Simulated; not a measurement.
Relaxation of the outer planes of the (111) surface of fcc Ni, ferromagnetic in its 1x1 cell, outermost plane spacing 2.03 Å in the ideal cut.

Calculation: PBE (plane waves to 420 eV, PAW).

Slab: 16 atoms, 30.5 Å thick at the start; k 17x17x1, smearing 0.1 eV, dipole-corrected; all atoms relaxed; start symmetry kept, larger cells not searched; spin-polarised, no spin-orbit, no U.

```csv
plane,atoms,bulk spacing to the next (Å),relaxed spacing (Å),change (%),rumpling (Å)
1,Ni,2.032,[?],[?],0.00
2,Ni,2.032,2.031,0.0,0.00
```

Q: Complete the blanks.

A: 
- 1, relaxed spacing (Å): 2.005
- 1, change (%): -1.3
